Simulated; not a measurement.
Base system: Tl in the hcp (Mg type) structure (space group P6_3/mmc, No. 194; a = 3.5551 Å, c = 5.5165 Å; relaxed with 0.1 eV smearing).

Structures relaxed with r2SCAN/PAW, no spin-orbit coupling, earlier PAW set.

Base:

Simulated powder pattern, Mo Kα, λ = 0.71073 Å (kinematic, ideal powder, no thermal factors, no anomalous dispersion; the 8 strongest lines at most, above 2 %, up to 2θ = 40°):

```
2θ (°)  I/Imax (%)    hkl
------  ----------  -----
13.26           23  (100)
14.80           24  (002)
15.19          100  (101)
23.06           22  (110)
26.02           24  (103)
27.52           27  (112)
27.73           20  (201)
36.37           17  (211)
```

Perturbation: the cell is scaled by 1.0395 in all directions, atoms relaxed at fixed cell.

**Question.** Predict the new powder pattern.

**Answer.** 
Simulated powder pattern, Mo Kα, λ = 0.71073 Å (kinematic, ideal powder, no thermal factors, no anomalous dispersion; the 8 strongest lines at most, above 2 %, up to 2θ = 40°):

```json
[
 {"2θ (°)": "12.75", "I/Imax (%)": "23", "hkl": "(100)"},
 {"2θ (°)": "14.24", "I/Imax (%)": "24", "hkl": "(002)"},
 {"2θ (°)": "14.61", "I/Imax (%)": "100", "hkl": "(101)"},
 {"2θ (°)": "22.18", "I/Imax (%)": "23", "hkl": "(110)"},
 {"2θ (°)": "25.01", "I/Imax (%)": "24", "hkl": "(103)"},
 {"2θ (°)": "26.45", "I/Imax (%)": "28", "hkl": "(112)"},
 {"2θ (°)": "26.66", "I/Imax (%)": "20", "hkl": "(201)"},
 {"2θ (°)": "34.94", "I/Imax (%)": "18", "hkl": "(211)"}
]
```

The indices refer to the base's conventional cell; one index is shown for lines that coincide.

The cells carry an imposed strain or load. No phonon test of stability was made.
